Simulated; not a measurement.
## Convergence test for P2O5 (Pnma, 28 atoms in the cell)

```
CELL_PARAMETERS angstrom
      9.36568     0.00000     0.00000
      0.00000     5.01262     0.00000
      0.00000     0.00000     7.28555
ATOMIC_POSITIONS crystal
  O  0.86280 0.25000 0.34530
  O  0.13720 0.75000 0.65470
  O  0.36280 0.25000 0.15470
  O  0.63720 0.75000 0.84530
  O  0.78090 0.25000 0.99650
  O  0.21910 0.75000 0.00350
  O  0.28090 0.25000 0.50350
  O  0.71910 0.75000 0.49650
  P  0.74110 0.25000 0.20820
  P  0.25890 0.75000 0.79180
  P  0.24110 0.25000 0.29180
  P  0.75890 0.75000 0.70820
  O  0.63780 0.99920 0.21670
  O  0.36220 0.49920 0.78330
  O  0.13780 0.50080 0.28330
  O  0.86220 0.00080 0.71670
  O  0.36220 0.00080 0.78330
  O  0.63780 0.50080 0.21670
  O  0.86220 0.49920 0.71670
  O  0.13780 0.99920 0.28330
  P  0.90110 0.25000 0.84330
  P  0.09890 0.75000 0.15670
  P  0.40110 0.25000 0.65670
  P  0.59890 0.75000 0.34330
  O  0.05300 0.25000 0.91100
  O  0.94700 0.75000 0.08900
  O  0.55300 0.25000 0.58900
  O  0.44700 0.75000 0.41100
```

Level of theory: r2SCAN, default PAW files made with PBE (plane waves).

The starting cell comes from a database of published, mostly measured structures (it also holds non-ambient and calculated ones), without a prior relaxation at this level. Its lattice was rescaled by a random factor within 2.5 % of one. In the base run, with a pressure of about -11 GPa the cell is away from its equilibrium volume at this level. In the base run, forces exceed 1 eV/Å. The program's pressure includes its estimate of the finite-basis (Pulay) stress.

Held fixed: kpoints.mp_grid.grid = 3 4 3; hamiltonian.xc = r2scan; hamiltonian.pseudopotentials = {kind: paw} (the program's default PAW files); scf.occupations.method = gaussian; scf.occupations.width = 0.1 eV.

ΔF is the free energy per atom less that of the last row (1000 eV).

The first pressure column holds the program's estimate of the finite-basis (Pulay) stress, which hides part of the cutoff error; the other is without it.

| basis.ecutwfc | ΔF (meV/atom) | pressure (GPa) | largest force (eV/Å) | gap on the mesh (eV) | pressure at a fixed set of plane waves (GPa) | plane waves | iterations |
|---|---|---|---|---|---|---|---|
| 200 eV | 4931.4 | -10.11 | 5.148 | 4.587 | -213.21 | 2195 | 9 |
| 250 eV | 1344.3 | -6.41 | 4.317 | 4.900 | -88.97 | 3079 | 9 |
| 300 eV | 304.0 | -10.93 | 4.064 | 5.025 | -35.64 | 4037 | 9 |
| 350 eV | 60.2 | -11.52 | 4.045 | 5.060 | -17.78 | 5101 | 8 |
| 400 eV | 11.6 | -11.44 | 4.048 | 5.067 | -12.58 | 6225 | 9 |
| 450 eV | 5.2 | -11.42 | 4.048 | 5.068 | -11.53 | 7441 | 9 |
| 500 eV | 4.3 | -11.42 | 4.048 | 5.067 | -11.50 | 8671 | 9 |
| 575 eV | 2.4 | -11.44 | 4.046 | 5.067 | -11.56 | 10731 | 9 |
| 650 eV | 1.12 | -11.45 | 4.045 | 5.066 | -11.50 | 12869 | 8 |
| 750 eV | 0.69 | -11.45 | 4.045 | 5.066 | -11.47 | 15959 | 9 |
| 875 eV | 0.33 | -11.45 | 4.046 | 5.065 | -11.48 | 20119 | 9 |
| 1000 eV | 0.00 | -11.46 | 4.046 | 5.065 | -11.47 | 24557 | 9 |

Pressure within 0.05 GPa of the last row: from basis.ecutwfc = 400 eV on; the one before it is off by 0.067 GPa. The value it settles on is -11.46 GPa at this level of theory and with the other settings as held.

Gap on the mesh within 0.05 eV of the last row: from basis.ecutwfc = 300 eV on; the one before it is off by 0.16 eV. The value it settles on is 5.07 eV at this level of theory and with the other settings as held.

The gap is read on the k-point mesh of the run and can differ from the gap over the whole zone at this level.

Keys are those of the program.
